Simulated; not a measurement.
**Response to strain in WS2**

The parent structure is WS₂ in the 2H-MoS2 type structure (space group P6_3/mmc, No. 194; a = 3.1541 Å, c = 12.1373 Å; layered, stacked along the Cartesian z axis). Axes: x lies along a and z along c of the hexagonal cell.

Strains are applied to the cell and any free atomic positions relax; under biaxial strain the out-of-plane vector relaxes too.

All numbers come from PBE-D3(BJ)/PAW, no SOC.

| change | shortest interatomic distance | electron mass | band gap | smallest direct gap | hole mass |
|---|---|---|---|---|---|
| base | 2.407 Å | – | 0.88 eV | 1.83 eV | 0.89 mₑ along c, 0.55 mₑ across (at Γ) |
| biaxial strain −4.91 %, plane normal [001], relaxed out of plane | 2.380 Å | 0.34 mₑ out of plane, 0.39 mₑ in plane (off the special points) | 1.02 eV | 1.95 eV | 0.63 mₑ out of plane, 1.2 mₑ in plane (at Γ) |
| biaxial strain −2.80 %, plane normal [001], relaxed out of plane | 2.391 Å | 0.37 mₑ out of plane, 0.44 mₑ in plane (off the special points) | 0.95 eV | 2.20 eV | 0.71 mₑ out of plane, 0.79 mₑ in plane (at Γ) |
| isotropic strain −1.66 % | 2.395 Å | 0.39 mₑ along c, 0.46 mₑ across (off the special points) | (withheld) | (withheld) | (withheld) |
| isotropic strain −0.59 % | 2.403 Å | 0.42 mₑ along c, 0.52 mₑ across (off the special points) | 0.85 eV | 1.90 eV | 0.87 mₑ along c, 0.55 mₑ across (at Γ) |
| uniaxial strain ε_xx = −1.42 % | 2.400 Å | 0.43 mₑ along z, 0.52 mₑ across (off the special points) | 0.88 eV | 1.93 eV | 0.64 mₑ along x, 0.54 mₑ along y, 0.84 mₑ along z (at Γ) |
| uniaxial strain ε_xx = −1.39 % | 2.400 Å | 0.43 mₑ along z, 0.52 mₑ across (off the special points) | 0.88 eV | 1.93 eV | 0.64 mₑ along x, 0.54 mₑ along y, 0.84 mₑ along z (at Γ) |
| tensor shear ε_xz = −2.17 % | 2.405 Å | 0.45 mₑ along z, 0.55 mₑ across (off the special points) | 0.88 eV | 1.83 eV | 0.89 mₑ along z, 0.55 mₑ across (at Γ) |

Question: Complete the table.

Answer: 
- isotropic strain −1.66 %, band gap: 0.78 eV
- isotropic strain −1.66 %, smallest direct gap: 2.04 eV
- isotropic strain −1.66 %, hole mass: 0.86 mₑ along c, 0.55 mₑ across (at Γ)

With W present, leaving out spin-orbit coupling can change the band edges. Masses are band curvatures over ±0.01 Å⁻¹ around the edge. Whether these cells are dynamically stable was not tested. k-point labels follow each cell's own Brillouin zone.
